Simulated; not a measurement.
TiO2: response to strain

The reference is TiO2 in the rutile structure (space group P4_2/mnm, No. 136; a = 4.591 Å, c = 2.939 Å). Axes: x, y, z lie along a, b, c of the conventional cell.

Strains are applied to the cell and any free atomic positions relax.

Level of theory: PBEsol/PAW, no spin-orbit coupling.

Candidates:
(a) tensor shear ε_xz = +1.00 %
(b) tensor shear ε_xz = +1.33 %
(c) tensor shear ε_xz = +2.00 %
(d) tensor shear ε_xz = +1.67 %

Notes on the quantities. energy relative to the base: free energy F.

Question: Order them by energy relative to the base, lowest first.

Answer: (a) tensor shear ε_xz = +1.00 % (+1.6 meV/atom), (b) tensor shear ε_xz = +1.33 % (+2.7 meV/atom), (d) tensor shear ε_xz = +1.67 % (+4.3 meV/atom), (c) tensor shear ε_xz = +2.00 % (+6.2 meV/atom)

Stability against distortions was not tested. The final runs are not spin-polarised.
